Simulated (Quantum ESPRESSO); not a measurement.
**Worked example: self-consistent single point of LiCdPO4 (Pnma, 28 atoms in the cell) in Quantum ESPRESSO**

Method: PBEsol, GBRV 1.5 ultrasoft (PBESOL) pseudopotentials (plane waves; Quantum ESPRESSO).

This input was run:

```fortran
&CONTROL
 calculation = 'scf'
 prefix = 'LiCdPO4'
 outdir = './out'
 pseudo_dir = './'
 tprnfor = .true.
 tstress = .true.
/
&SYSTEM
 ibrav = 8
 A = 10.93316000
 B = 6.37518000
 C = 4.86350000
 nat = 28
 ntyp = 4
 ecutwfc = 40
 ecutrho = 200
 occupations = 'smearing'
 smearing = 'fermi-dirac'
 degauss = 0.0036749
/
&ELECTRONS
 conv_thr = 1e-10
/
ATOMIC_SPECIES
Li     6.9400  li_pbesol_v1.4.uspp.F.UPF
Cd   112.4140  cd_pbesol_v1.uspp.F.UPF
P     30.9738  p_pbesol_v1.5.uspp.F.UPF
O     15.9990  o_pbesol_v1.2.uspp.F.UPF
ATOMIC_POSITIONS {crystal}
Li    0.50000000    0.50000000    0.00000000
Li    0.00000000    0.50000000    0.50000000
Li    0.00000000    0.00000000    0.50000000
Li    0.50000000    0.00000000    0.00000000
Cd    0.28362000    0.75000000    0.54205000
Cd    0.71638000    0.25000000    0.45795000
Cd    0.21638000    0.25000000    0.04205000
Cd    0.78362000    0.75000000    0.95795000
P     0.58821000    0.75000000    0.39635000
P     0.41179000    0.25000000    0.60365000
P     0.91179000    0.25000000    0.89635000
P     0.08821000    0.75000000    0.10365000
O     0.34566000    0.05474000    0.73575000
O     0.65434000    0.94526000    0.26425000
O     0.15434000    0.94526000    0.23575000
O     0.84566000    0.05474000    0.76425000
O     0.84566000    0.44526000    0.76425000
O     0.15434000    0.55474000    0.23575000
O     0.65434000    0.55474000    0.26425000
O     0.34566000    0.44526000    0.73575000
O     0.09206000    0.75000000    0.78778000
O     0.90794000    0.25000000    0.21222000
O     0.40794000    0.25000000    0.28778000
O     0.59206000    0.75000000    0.71222000
O     0.95637000    0.75000000    0.22602000
O     0.04363000    0.25000000    0.77398000
O     0.54363000    0.25000000    0.72602000
O     0.45637000    0.75000000    0.27398000
K_POINTS {automatic}
2 3 5  0 0 0
```

The program printed (abridged):

```
     G-vector sticks info
     --------------------
     sticks:   dense  smooth     PW     G-vecs:    dense   smooth      PW
     Sum        3963    3171    879               109243    78311   11477

     bravais-lattice index     =            8
     lattice parameter (alat)  =      20.6607  a.u.
     unit-cell volume          =    2287.6189 (a.u.)^3
     number of atoms/cell      =           28
     number of atomic types    =            4
     number of electrons       =       176.00
     number of Kohn-Sham states=          106
     kinetic-energy cutoff     =      40.0000  Ry
     charge density cutoff     =     200.0000  Ry
     scf convergence threshold =      1.0E-10
     mixing beta               =       0.7000
     number of iterations used =            8  plain     mixing
     Exchange-correlation= SLA  PW   PSX  PSC
                           (   1   4  10   8   0   0   0)

     crystal axes: (cart. coord. in units of alat)
               a(1) = (   1.000000   0.000000   0.000000 )
               a(2) = (   0.000000   0.583105   0.000000 )
               a(3) = (   0.000000   0.000000   0.444839 )

     reciprocal axes: (cart. coord. in units 2 pi/alat)
               b(1) = (  1.000000  0.000000  0.000000 )
               b(2) = (  0.000000  1.714957  0.000000 )
               b(3) = (  0.000000  0.000000  2.248002 )

     ./li_pbesol_v1.4.uspp.F.UPF
     Pseudo is Ultrasoft, Zval =  3.0
     Using radial grid of  751 points,  5 beta functions with:
     Q(r) pseudized with 10 coefficients,  rinner =    1.150   1.150   1.150

     ./cd_pbesol_v1.uspp.F.UPF
     Pseudo is Ultrasoft + core correction, Zval = 12.0
     Using radial grid of  889 points,  6 beta functions with:
     Q(r) pseudized with  6 coefficients,  rinner =    1.000   1.000   1.000
                                                       1.000   1.000

     ./p_pbesol_v1.5.uspp.F.UPF
   [... lines left out ...]
                       cart. coord. in units 2pi/alat
        k(    1) = (   0.0000000   0.0000000   0.0000000), wk =   0.0666667
        k(    2) = (   0.0000000   0.0000000   0.4496005), wk =   0.1333333
        k(    3) = (   0.0000000   0.0000000   0.8992010), wk =   0.1333333
        k(    4) = (   0.0000000   0.5716524   0.0000000), wk =   0.1333333
        k(    5) = (   0.0000000   0.5716524   0.4496005), wk =   0.2666667
        k(    6) = (   0.0000000   0.5716524   0.8992010), wk =   0.2666667
        k(    7) = (  -0.5000000   0.0000000   0.0000000), wk =   0.0666667
        k(    8) = (  -0.5000000   0.0000000   0.4496005), wk =   0.1333333
        k(    9) = (  -0.5000000   0.0000000   0.8992010), wk =   0.1333333
        k(   10) = (  -0.5000000   0.5716524   0.0000000), wk =   0.1333333
        k(   11) = (  -0.5000000   0.5716524   0.4496005), wk =   0.2666667
        k(   12) = (  -0.5000000   0.5716524   0.8992010), wk =   0.2666667

     Dense  grid:   109243 G-vectors     FFT dimensions: (  96,  60,  48)

     Smooth grid:    78311 G-vectors     FFT dimensions: (  90,  50,  40)

     Initial potential from superposition of free atoms

     starting charge     172.1960, renormalised to     176.0000

     negative rho (up, down):  8.114E-02 0.000E+00
     Self-consistent Calculation

     iteration #  1     ecut=    40.00 Ry     beta= 0.70
     Davidson diagonalization with overlap
     ethr =  1.00E-02,  avg # of iterations =  4.2

     negative rho (up, down):  7.959E-02 0.000E+00

     total energy              =   -1093.32267024 Ry
     estimated scf accuracy    <       3.48179308 Ry

     iteration #  2     ecut=    40.00 Ry     beta= 0.70
     Davidson diagonalization with overlap
     ethr =  1.98E-03,  avg # of iterations =  4.2

     negative rho (up, down):  8.135E-02 0.000E+00

     total energy              =   -1094.30862634 Ry
     estimated scf accuracy    <       3.39296709 Ry

     iteration #  3     ecut=    40.00 Ry     beta= 0.70
     Davidson diagonalization with overlap
     ethr =  1.93E-03,  avg # of iterations =  2.0

     negative rho (up, down):  8.144E-02 0.000E+00

     total energy              =   -1094.89299617 Ry
     estimated scf accuracy    <       0.03619394 Ry

   [... 7 blocks of this kind left out ...]

     iteration # 11     ecut=    40.00 Ry     beta= 0.70
     Davidson diagonalization with overlap
     ethr =  1.84E-11,  avg # of iterations =  9.8

     negative rho (up, down):  8.174E-02 0.000E+00

     total energy              =   -1094.92036315 Ry
     estimated scf accuracy    <          3.2E-09 Ry

     iteration # 12     ecut=    40.00 Ry     beta= 0.70
     Davidson diagonalization with overlap
     ethr =  1.82E-12,  avg # of iterations =  5.3

     negative rho (up, down):  8.174E-02 0.000E+00
     End of self-consistent calculation

          k = 0.0000 0.0000 0.0000 (  9739 PWs)   bands (ev):

   -37.6212 -37.6212 -37.6158 -37.6158 -15.4172 -15.3300 -15.2528 -15.2043
   -12.7701 -12.7465 -12.7447 -12.7321 -12.7240 -12.6921 -12.6914 -12.6813
   -12.6792 -12.6631 -12.5688 -12.5566  -3.0730  -2.8543  -2.7626  -2.6617
    -1.8778  -1.8759  -1.7964  -1.7689  -1.7190  -1.7000  -1.6257  -1.5431
    -1.5396  -1.4337  -1.3983  -1.3203  -1.2111  -1.1847  -1.1819  -1.0839
    -1.0773  -1.0663  -1.0497  -0.8348  -0.6659  -0.5673  -0.2362  -0.0090
     0.0278   0.0668   0.1190   0.2893   0.4526   0.5990   0.7263   1.1688
     1.6499   1.7559   1.9542   1.9821   1.9856   2.0390   2.1381   2.2358
     2.3033   2.5950   2.6172   2.6307   2.8120   2.9017   3.0630   3.1161
     3.1441   3.1653   3.3559   3.3846   3.4747   3.5284   3.7555   3.7911
     3.8215   3.8623   4.0804   4.3832   4.4874   4.5243   4.5308   4.6592
     7.7592   9.3044   9.8838  10.0158  11.0937  12.7169  12.7370  12.8778
    12.9540  13.1035  13.1952  13.3248  13.3666  13.3667  13.8665  14.0064
    14.0554  14.1510

          k = 0.0000 0.0000 0.4496 (  9757 PWs)   bands (ev):

   -37.6212 -37.6212 -37.6158 -37.6158 -15.3859 -15.3139 -15.2218 -15.1816
   -12.7932 -12.7844 -12.7718 -12.7445 -12.7332 -12.7213 -12.7008 -12.6989
   -12.6781 -12.6600 -12.5802 -12.5761  -3.0371  -2.9160  -2.8474  -2.6015
    -1.8719  -1.7795  -1.7509  -1.7333  -1.6940  -1.6272  -1.5992  -1.5529
    -1.4533  -1.4199  -1.2932  -1.2332  -1.2158  -1.1978  -1.1764  -1.0974
    -1.0939  -1.0838  -1.0059  -0.8094  -0.5957  -0.4182  -0.1547  -0.0266
     0.0070   0.1875   0.1920   0.3092   0.3796   0.5806   0.6856   1.0091
     1.4874   1.5082   1.7348   1.7595   1.8576   1.9107   2.2408   2.3230
     2.5075   2.5317   2.5802   2.5962   2.6101   2.8347   2.8364   2.9132
     2.9216   3.2380   3.4189   3.4687   3.6178   3.7112   3.7294   3.8897
     3.9810   4.1090   4.1669   4.3648   4.4634   4.5188   4.5317   4.6522
     8.1549   9.4534   9.7245  10.1797  11.4232  12.1438  12.2763  12.4785
    12.6158  12.7982  13.1581  13.2034  13.4287  13.5071  13.6499  14.2610
    14.3839  14.4842
   [... lines left out ...]
     the Fermi energy is     6.0157 ev
!    total energy              =   -1094.92036315 Ry
   [... lines left out ...]

     negative rho (up, down):  8.174E-02 0.000E+00

     Forces acting on atoms (cartesian axes, Ry/au):

     atom    1 type  1   force =     0.00000000   -0.00000000   -0.00000000
     atom    2 type  1   force =     0.00000000    0.00000000    0.00000000
     atom    3 type  1   force =     0.00000000    0.00000000   -0.00000000
     atom    4 type  1   force =     0.00000000    0.00000000    0.00000000
     atom    5 type  2   force =    -0.00037782   -0.00000000   -0.00210323
     atom    6 type  2   force =     0.00037782   -0.00000000    0.00210323
   [... 17 lines left out ...]
     atom   24 type  4   force =     0.00350973    0.00000000   -0.00009681
     atom   25 type  4   force =    -0.00038452   -0.00000000   -0.00382559
     atom   26 type  4   force =     0.00038452    0.00000000    0.00382559
     atom   27 type  4   force =     0.00038452    0.00000000   -0.00382559
     atom   28 type  4   force =    -0.00038452   -0.00000000    0.00382559

     Total force =     0.013119     Total SCF correction =     0.000018

     negative rho (up, down):  8.174E-02 0.000E+00
          total   stress  (Ry/bohr**3)                   (kbar)     P=      -38.05
  -0.00027056   0.00000000   0.00000000          -39.80        0.00        0.00
   0.00000000  -0.00026242   0.00000000            0.00      -38.60        0.00
   0.00000000   0.00000000  -0.00024309            0.00        0.00      -35.76

   JOB DONE.
```

The run converged in 12 iterations.

The starting cell comes from a database of computed structures (which also holds hypothetical and non-ambient phases and stackings), without a prior relaxation at this level. With a pressure of about -4 GPa the cell is away from its equilibrium volume at this level.

Cost on one core of a shared machine: roughly 7 min.
